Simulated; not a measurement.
Band offsets of AgI less Sn at a (110) junction, both in the zinc blende type (AgI held in this type, which need not be the stable form) on the lattice of Sn, plain interfaces, from a 7/7 superlattice relaxed at PBE. Every level ran on that geometry; hybrids on coarser meshes.

Methods: PBE (plane waves to 420 eV, PAW); HSE06 (plane waves to 420 eV, PAW); HSE06 with spin-orbit coupling (plane waves to 420 eV, PAW). Geometries and values that name no level are of the first. Values not marked SOC have no spin–orbit coupling. Its k-point mesh 7×5×1, Fermi–Dirac width 0.01 eV. HSE06 ran on meshes of its own (4×3×4, 4×3×1); its edges and gaps are taken over the mesh and over extra points off it, mostly where PBE has its edges.

```tsv
level	valence offset (eV)	conduction offset (eV)	alignment
HSE06	-1.70	+0.74	–
HSE06+SOC	-1.61	–	–
```

**Question.** Why is there no PBE row?

**Answer.** PBE closes the gap, or all but closes it, in a layer or in the superlattice, so band counts don't tell its edges and its line-up can't be trusted.
